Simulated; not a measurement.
Consider GaCuSe₂ in the chalcopyrite structure (space group I-42d, No. 122; a = 5.570 Å, c = 11.075 Å). Axes: x, y, z lie along a, b, c of the conventional cell.

Computed with plane-wave PAW DFT at the PBEsol level (unnamed code 420 eV), without spin-orbit coupling.

It is then changed as follows: every lattice vector is stretched by 2.25 %, atoms relaxed at fixed cell.

Task: Predict the stress tensor and what it implies for the stiffness.

Result: Stress of the strained cell less that of the base (GPa, compression positive):
```
  -4.02    0.00    0.00
   0.00   -4.02    0.00
   0.00    0.00   -4.02
```

Then B = −ΔP/(ΔV/V₀) with ΔV/V₀ = 0.0690 gives secant stiffness values (nonlinear terms included at this strain): B (at held cell shape, above the free-shape value) ≈ 58 GPa.

As a check, the harmonic strain energy −½ V₀ Δσ:ε is 18 meV/atom; the computed energy rise is 20 meV/atom.

No phonon test of stability was made. The final runs are not spin-polarised.
